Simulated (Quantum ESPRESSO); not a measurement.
Quantum ESPRESSO 7.5, DFT, PBE, plane waves, PseudoDojo 0.5 standard norm-conserving PBE (local tails restored to the Coulomb form): graphene sheet, 1x1, atoms displaced, 2 atoms. Basis and mesh were picked for this test and aren't claimed converged.

| Quantity | Value |
|---|---|
| cell | 2.46, 2.46, 10.00 Å; 90, 90, 120° |
| distance to the nearest atom | 1.38 to 1.38 Å |
| task | scf |
| k mesh | 16×16×1 |
| ecutwfc | 82 Ry |
| ecutrho | 328 Ry |
| occupations | smearing |
| smearing | mv |
| degauss | 0.02 Ry |
| conv_thr | 2e-09 Ry |
| tprnfor | true |
| tstress | false |
| k-point pools (-nk) | 8 |
| diagonalization | david (default) |
| k-points computed | 130 |
| bands | 8 |
| electrons | 8 |
| G-vectors of the density | 35599 |
| FFT grid | 27×27×120 |

One run each.

All on 8 ranks. Base settings, kept where nothing else is said: mixing_mode = plain (default), mixing_beta = 0.7 (default), mixing_ndim = 8 (default). The settings tried:
- mixing_beta = 0.2
- mixing_mode = local-TF
- mixing_mode = TF, mixing_beta = 0.2
- mixing_beta = 0.4
- mixing_beta = 1
- mixing_beta = 0.1
- mixing_mode = local-TF, mixing_beta = 0.2
- mixing_mode = local-TF, mixing_beta = 0.4
- mixing_ndim = 2
- mixing_mode = TF, mixing_beta = 1
- mixing_ndim = 4
- mixing_mode = TF
- the base settings
- mixing_ndim = 16
- mixing_mode = TF, mixing_beta = 0.4
- mixing_mode = local-TF, mixing_beta = 0.1
- mixing_mode = TF, mixing_beta = 0.1

Which settings need the fewest SCF iterations, which the most, and do any fail to converge?

Fewest SCF iterations, with those close behind: the base settings (7); mixing_ndim = 16 (7); mixing_beta = 1 (8); mixing_ndim = 2 (8); mixing_ndim = 4 (8); mixing_beta = 0.4 (9); mixing_mode = local-TF (9). Most among those that reach the base run's result: mixing_mode = TF, mixing_beta = 0.1 (25). All converged.

```
setting                                    SCF iterations        end
-----------------------------------------  --------------  ---------
the base settings                                       7  converged
mixing_ndim = 16                                        7  converged
mixing_beta = 1                                         8  converged
mixing_ndim = 2                                         8  converged
mixing_ndim = 4                                         8  converged
mixing_beta = 0.4                                       9  converged
mixing_mode = local-TF                                  9  converged
mixing_mode = TF, mixing_beta = 1                      11  converged
mixing_mode = local-TF, mixing_beta = 0.4              12  converged
mixing_mode = TF                                       13  converged
mixing_mode = local-TF, mixing_beta = 0.2              13  converged
mixing_beta = 0.2                                      14  converged
mixing_beta = 0.1                                      15  converged
mixing_mode = TF, mixing_beta = 0.4                    16  converged
mixing_mode = local-TF, mixing_beta = 0.1              16  converged
mixing_mode = TF, mixing_beta = 0.2                    20  converged
mixing_mode = TF, mixing_beta = 0.1                    25  converged
```
